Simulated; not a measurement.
The starting structures come from a database of crystals and need not be the phases stable at ambient conditions.

# Evanescent states of MgTe (Fm-3m, rock salt, not sure to be the ambient phase, 2 atoms a cell, 26.3 Å³ an atom) along the normal of (001)

Calculation: PBEsol (plane waves, PAW).

No gap correction and no spin-orbit coupling.

Energies count from the valence-band top; κ is the least over a 8×8 mesh across the current.

```csv
E (eV),κ (1/Å),where
0.03,0.029,Γ
0.07,0.050,Γ
0.12,[?],Γ
0.17,[?],Γ
0.23,[?],Γ
0.28,[?],off Γ
0.33,[?],off Γ
0.38,0.053,off Γ
0.42,0.027,off Γ
```

**Question.** Complete the blanks.

**Answer.** 
- 0.12, κ (1/Å): 0.064
- 0.17, κ (1/Å): 0.075
- 0.23, κ (1/Å): 0.083
- 0.28, κ (1/Å): 0.083
- 0.33, κ (1/Å): 0.070
